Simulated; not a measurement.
**LiTaO3: point defects**

The reference is a 20-atom supercell of LiTaO3 (space group R3c, No. 161; a = 5.1390 Å, c = 13.7649 Å (hexagonal axes)) at its relaxed geometry.

One neutral defect a cell, atoms relaxed at fixed cell.

Calculations: PBEsol/PAW, scalar-relativistic without spin-orbit coupling, earlier PAW set.

```tsv
variant	gap of the supercell	total moment of the cell	pressure
perfect supercell	3.80 eV	–	0.0 GPa
Ta on a O site (antisite)	zero	0.0 μB	?
O on a Li site (antisite)	0.96 eV	3.0 μB	3.0 GPa
Ta interstitial (started 1.81 Å from the nearest host atom)	zero	0.0 μB	?
```

Problem. Some entries are withheld; estimate them.

Solution. 
- Ta on a O site (antisite), pressure: 4.0 GPa
- Ta interstitial (started 1.81 Å from the nearest host atom), pressure: 6.8 GPa

Other magnetic orders, which the real material may have, were not ruled out. In so small a cell the defect repeats every few ångströms: this is an ordered compound, not a dilute defect. A case with no gap was solved on a k-mesh chosen for an insulator, which is coarse for it. O on a Li site started from the unshaken host positions; the two Ta defects started slightly shaken. With Ta present, leaving out spin-orbit coupling can change the band edges. Starting moments died away, wholly or in part, for Ta on a O site (antisite) and Ta interstitial (started 1.81 Å from the nearest host atom); another magnetic solution may exist. No Hubbard U is applied, and correlation can decide whether such a compound is a metal. The gap for O on a Li site joins edges of opposite spin (a spin-flip gap); the perfect supercell was run without spin polarisation.
